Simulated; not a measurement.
Mg2Sn: biaxial strain +2.21 %, plane normal [111], relaxed out of plane

Start from Mg₂Sn (space group Fm-3m, No. 225; a = 6.8176 Å; relaxed with 0.1 eV smearing). Axes: x, y, z lie along the cube axes.

Perturbation: biaxial strain +2.21 %, plane normal [111], relaxed out of plane (Cartesian); in-plane vectors clamped, the third vector and the atoms free.

Level of theory: PBE (PAW; 420 eV plane waves; scalar-relativistic without spin-orbit coupling). Γ-centred 15×15×15 mesh, Fermi–Dirac width 0.1 eV.

The volume per atom grows by 0.87 Å³, from 26.41 Å³ to 27.28 Å³ and the space group becomes R-3m (No. 166) (base: Fm-3m (No. 225)). The shortest interatomic distance drops by 0.010 Å (2.952 Å → 2.942 Å) and the energy grows by 6.8 meV/atom. The pressure (mean of the normal stresses, compression positive) goes from zero to -1.2 GPa and the band gap stays zero. The out-of-plane strain is -1.12 % and the ratio −ε⊥/ε∥ amounts to 0.51. The mean in-plane stress (compression positive) amounts to -1.8 GPa.

Final structure (turned so that z lies along the plane normal):

```yaml
crystal:
  lattice:
    - [4.92730, 0.00000, 0.00000]
    - [2.46365, 4.26717, 0.00000]
    - [2.46365, -1.42239, 3.89209]
  atoms:
    - { symbol: Sn, position: [0.00000, 0.00000, 0.00000] }
    - { symbol: Mg, position: [0.49607, 0.25196, 0.75589] }
    - { symbol: Mg, position: [0.50393, 0.74804, 0.24411] }
```

Whether these cells are dynamically stable was not tested.
